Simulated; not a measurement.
Starting geometry of a relaxation of a model of amorphous Si45N60, as a machine-learned potential (CHGNet) left it. It is a model cell: composition and starting density were chosen by hand, and all elements were melted together.

```
N4Si3
1.0
   10.46133     0.00000     0.00000
    0.00000    10.46133     0.00000
    0.00000     0.00000    10.46133
Si N
45 60
Direct
  0.29719   0.23904   0.64901
  0.88910   0.19428   0.31375
  0.14365   0.28079   0.29603
  0.13704   0.58465   0.30754
  0.34792   0.44518   0.39313
  0.00622   0.87196   0.76231
  0.81869   0.26529   0.93952
  0.14736   0.44484   0.78605
  0.71858   0.99319   0.87428
  0.30885   0.07002   0.12093
  0.76104   0.24822   0.65964
  0.97577   0.09617   0.78791
  0.33152   0.80017   0.19175
  0.69641   0.03750   0.37750
  0.24889   0.83725   0.94069
  0.89647   0.70093   0.23047
  0.75573   0.54243   0.95253
  0.80251   0.78994   0.05074
  0.47262   0.85408   0.75278
  0.75157   0.49557   0.49783
  0.96787   0.29742   0.56613
  0.69247   0.77818   0.30341
  0.60679   0.58734   0.72424
  0.02375   0.66136   0.90430
  0.25118   0.56622   0.03789
  0.49531   0.45109   0.11849
  0.14397   0.65650   0.61819
  0.46855   0.86485   0.45436
  0.06628   0.19357   0.05653
  0.53983   0.57909   0.41174
  0.32192   0.28912   0.94272
  0.96695   0.96652   0.24150
  0.56531   0.31100   0.78032
  0.68951   0.33610   0.27242
  0.57327   0.92634   0.11593
  0.22973   0.00254   0.36787
  0.37804   0.48370   0.62644
  0.94449   0.42399   0.15124
  0.49444   0.68891   0.97402
  0.90111   0.53960   0.69627
  0.94405   0.72436   0.49434
  0.26705   0.97753   0.67479
  0.02079   0.98037   0.48675
  0.53941   0.06925   0.63310
  0.56905   0.18863   0.03580
  0.99118   0.56968   0.22335
  0.90684   0.16397   0.65178
  0.62828   0.57954   0.56473
  0.25667   0.91351   0.09258
  0.25056   0.14123   0.27239
  0.54243   0.71656   0.81174
  0.32704   0.68491   0.95495
  0.85014   0.34149   0.24916
  0.08753   0.92605   0.34010
  0.55926   0.74218   0.38638
  0.49588   0.45769   0.74137
  0.57753   0.99610   0.48678
  0.66656   0.93489   0.25249
  0.23916   0.54749   0.69109
  0.58879   0.31549   0.14016
  0.97426   0.20384   0.91596
  0.39246   0.57007   0.49012
  0.84405   0.76074   0.37433
  0.08300   0.33312   0.14487
  0.93033   0.84335   0.14281
  0.74141   0.69140   0.17261
  0.59528   0.97528   0.75967
  0.87499   0.96621   0.82273
  0.71593   0.13431   0.97864
  0.75858   0.55202   0.78416
  0.11726   0.52533   0.93669
  0.34497   0.42726   0.03931
  0.01078   0.66182   0.73561
  0.47881   0.06470   0.10084
  0.71322   0.19128   0.34459
  0.88008   0.58422   0.54312
  0.81250   0.35478   0.55078
  0.84290   0.41395   0.01454
  0.60119   0.21816   0.64143
  0.48333   0.78771   0.11479
  0.87622   0.02705   0.38799
  0.09152   0.80727   0.90181
  0.24718   0.31201   0.79248
  0.34856   0.34123   0.53611
  0.97148   0.85780   0.58990
  0.18314   0.03151   0.52728
  0.73105   0.31096   0.80923
  0.23080   0.16810   0.01350
  0.87025   0.66836   0.96470
  0.01209   0.40861   0.69375
  0.66998   0.47579   0.35998
  0.68369   0.88550   0.99361
  0.45377   0.49182   0.27571
  0.19577   0.43264   0.34346
  0.10838   0.00672   0.75292
  0.10541   0.66487   0.45703
  0.35173   0.89152   0.33553
  0.39539   0.85628   0.60305
  0.37865   0.10460   0.66526
  0.47913   0.24516   0.90643
  0.33310   0.90864   0.82209
  0.97275   0.11374   0.17386
  0.02674   0.24644   0.41618
  0.23666   0.65435   0.19030
  0.58821   0.55100   0.00867
```

Computed with PBE, scalar-relativistic without spin-orbit coupling (plane waves to 420 eV, PAW). Sampling: the zone centre alone; Fermi-Dirac width 0.02 eV; no spin polarisation. The cell may change its volume, not its shape.

Neighbours within Si-Si 2.60 Å, Si-N 2.14 Å, N-N 1.70 Å count as bonded. Two cations that share two anions don't count as bonded, nor two that share one unless they lie closer than Si-Si 2.38 Å.

Question: What does the relaxation do?

Answer: The energy falls by 13 meV/atom in 15 steps, and the largest force component goes from 1.13 to 0.005 eV/Å. Self-consistency was reached. The volume changes by +2.0 %, to 1167.7 Å³ (the energy change holds a step of up to some meV/atom where a fresh plane-wave basis is taken at the new cell). Stress components of up to 5.4 GPa stay. Mean coordination at one set of cut-offs (metal atoms count anions alone where O, N, F or Cl are present): Si 4.02 to 4.04, N 3.02 to 3.03.

Question: Which 12 atoms move most, and how (Å, apart from the cell's own change and a common shift)?

Answer: 
```tsv
atom	dx	dy	dz
Si27	-0.38	-0.78	-0.08
N90	0.24	0.15	-0.31
N73	-0.09	-0.25	-0.01
N98	0.17	0.13	-0.05
Si40	-0.19	-0.09	-0.02
N96	-0.11	-0.17	0.04
N77	0.02	0.14	0.12
N86	0.01	-0.18	0.00
Si1	0.12	0.08	0.09
N76	-0.13	0.11	0.05
N47	0.04	0.16	0.04
Si6	0.02	0.16	0.01
```
